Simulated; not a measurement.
**Effect of holes 3.0×10^21 cm⁻³ on SiC**

Start from SiC (space group Pnma, No. 62; a = 5.814 Å, b = 3.125 Å, c = 5.189 Å).

The change: hole doping at 3.0×10^21 cm⁻³ (0.283 per cell), with a uniform compensating background at fixed cell and a 300 K Fermi–Dirac width.

The values are results of PBEsol, no spin-orbit coupling, not measurements. Settings: 8×15×9 k-points, 0.0259 eV Fermi–Dirac smearing.

```csv
quantity,base,changed,shift
gap between the host's bands,2.49 eV,2.58 eV,+0.09 eV
gap character,"indirect, Γ → U","indirect, Γ → U",–
largest internal atomic displacement,–,0.004 Å,–
Fermi level relative to the doped band's edge (positive inside the band; to 0.05 eV),–,+0.35 eV,–
```

Cost of the whole job for the changed cell (relaxation, final SCF and bands): around 110 core-seconds (rough).

Charged cell with a jellium background: band edges are those of the host's band count, and energies are not comparable with the neutral cell. Relaxations can't break the symmetry they start with, and stability was not tested. SiC in this structure type is a model phase that may not exist. This is not the ambient-pressure structure of SiC.
